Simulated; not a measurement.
Consider TiN in the rock salt structure (space group Fm-3m, No. 225; a = 4.2476 Å; relaxed with 0.1 eV smearing). Axes: x, y, z lie along the cube axes.

(Cell as relaxed with PBE.)

Levels (PAW): PBE (420 eV, no SOC); r2SCAN (500 eV, without spin-orbit coupling).

Each level relaxes its own structure.

```json
[
 {"base": "volume per atom", "PBE": "9.58 Å³", "r2SCAN": "9.48 Å³"},
 {"base": "lattice parameter a", "PBE": "4.248 Å", "r2SCAN": "4.233 Å"},
 {"base": "band gap", "PBE": "zero", "r2SCAN": "zero"}
]
```

The change: biaxial strain +1.20 %, plane normal [001], relaxed out of plane (Cartesian); in-plane vectors clamped, the third vector and the atoms free.

| quantity | PBE | r2SCAN |
|---|---|---|
| pressure (mean of the normal stresses, compression positive) | -4.8 GPa | ? |
| out-of-plane strain | -0.51 % | ? |

Question: Predict the r2SCAN column.

Answer: 
- pressure (mean of the normal stresses, compression positive), r2SCAN: -5.1 GPa
- out-of-plane strain, r2SCAN: -0.51 %

PBE's pressure lies 0.3 GPa above r2SCAN's; the two agree on the out-of-plane strain. Neither level is exact; r2SCAN is the comparison here, not a measurement.

No phonon test of stability was made. All final runs are without spin polarisation. An odd electron count without spin: TiN.
